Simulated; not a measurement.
Cell and atoms of amorphous Si24O48Pt:

```xyz
73
Lattice="10.3274 0.0000 0.0000 0.0000 10.3274 0.0000 0.0000 0.0000 10.3274" Properties=species:S:1:pos:R:3 pbc="T T T"
Si     4.0058     9.6741     0.6379
Si     6.0390     4.4596     1.8362
Si     1.6056     1.0747     0.9966
Si     8.7197     0.7783     0.5144
Si     1.7042     2.2898     3.9668
Si     8.1651     8.7573     4.0467
Si     7.2613     3.2833     9.7349
Si     2.7691     7.4014     5.6470
Si     0.8851     4.4901     7.4716
Si     1.3931     6.4730     0.8862
Si     5.7476     2.1961     7.2349
Si     4.6182     6.3276     4.5715
Si     0.7638     1.3351     6.7075
Si     9.3134     5.6358     9.6984
Si     7.4979     5.6473     4.1763
Si     6.4418     0.3284     2.4392
Si     0.5967     7.6919     3.4568
Si     4.9355     2.5179     4.1774
Si     3.0917     0.9951     8.6882
Si    10.2510     4.8992     4.6776
Si     2.7498     6.5293     8.5373
Si     5.1414     6.9802     0.0064
Si     8.1209    10.3270     6.8293
Si     7.8934     8.4016     9.3132
O      6.8420     0.9905     7.0583
O      0.0198     0.7810     0.6869
O      5.4697     2.8031     5.7207
O      8.0771     9.7440     5.3201
O      6.4422     3.2410     8.3110
O      8.3214     9.6115    10.3199
O      6.4729     7.7531     9.7865
O      1.5734     1.9212     2.3881
O      1.7875     7.0873     9.7287
O      1.9331     0.5760     7.5895
O      8.9517     7.1695     9.2934
O      0.5497     5.3290     6.1109
O      9.6998     8.7842     3.4747
O     10.2780     5.6898     0.6792
O      8.6230     4.6583     4.8457
O      2.5494     7.5464     7.2434
O      7.9770     4.7388     9.9274
O      4.3062     6.4821     9.0132
O      6.9810     9.2144     3.0135
O      7.8970     9.0537     7.8225
O      0.0398     6.1656     3.6686
O      6.0214     5.6226     4.9388
O      2.3090     1.7497     9.9650
O      4.2882     1.8005     7.8991
O      3.1923     5.7343     5.3857
O      2.5226     5.4179     1.3803
O      7.8841     7.2005     4.3985
O      2.5919    10.1249     1.3384
O      5.3150     0.1095     1.2714
O      7.8209     1.0399     1.8733
O      4.3149     7.8665     5.1511
O      4.2479     8.0778     0.8321
O      0.7604     3.6317     4.1039
O      1.1713     7.7339     1.9321
O      5.2345     3.6840     3.0526
O      2.3076     5.0139     8.0779
O      1.0865     1.2443     5.0904
O      5.7248     1.1849     3.6372
O      5.4136     5.7276     1.0112
O      3.3066     2.3924     4.2961
O      3.8488    10.0258     9.3631
O      0.8591     2.9043     7.1578
O      1.5828     8.0648     4.7477
O      7.3117     5.1543     2.6302
O      8.2824     1.9926     9.8111
O     10.0300     4.8410     8.4931
O      6.2948     3.2690     0.7394
O      9.5963     0.7261     7.0274
Pt     2.9818     5.5906     3.2746
```

Method: PBE, scalar-relativistic without spin-orbit coupling (plane waves to 420 eV, PAW).

Preparation: random packing, a CHGNet melt and quench, and a DFT relaxation. O atoms were pushed apart under 1.9 Å during the dynamics, to hinder bonds among them. The hot cell started wider than the set density and was brought back towards it in steps. It is the lowest in DFT energy of 2 quenches. It is a model cell: composition and starting density were chosen by hand, and all elements were melted together. No dispersion term was used. Its density started from a set value of 2.47 and ended at 2.47 g/cm³. The quench (nominally 400 K/ps over its main leg) was far faster than any real one, so the model tends to hold more defects than a real film. A cell of this size samples the disorder only roughly. The volume was held where the preparation left it, at a PBE pressure of -1.8 GPa (tension). Stress components on the final sampling reach 2.7 GPa.

Bonds are counted up to Si-Si 2.60 Å, Si-O 1.92 Å, Si-Pt 2.72 Å, O-O 1.58 Å, O-Pt 2.42 Å, Pt-Pt 2.99 Å. Two cations that share two anions don't count as bonded, nor two that share one unless they lie closer than Si-Si 2.38 Å, Si-Pt 2.64 Å, Pt-Pt 2.91 Å.

Give the coordination numbers, mean bond lengths and angles.


The mean coordination of Si by anions is 3.96 (1 with 3, 23 with 4); 1 close contacts or bonds to cations besides and the mean coordination of O is 2.02 (47 with 2, 1 with 3). The mean coordination of Pt by anions comes out as 2.00 (1 with 2); 1 close contacts or bonds to cations besides and the mean Si-O bond is 1.642 Å (spread 0.021 Å, 95 counted). The mean O-Pt bond is 2.042 Å (spread 0.085 Å, 2 counted), the bond angle at Si is mean 109.3°, spread 6.7° and the bond angle at O is mean 140.4°, spread 21.9°.

Which atoms depart from the most common coordination of their element?

O49 has 3 (Si8 1.74 Å, Si12 1.75 Å, Pt73 2.13 Å).

List the pairs of like atoms that count as bonded by the rules above.

There are none by these rules.
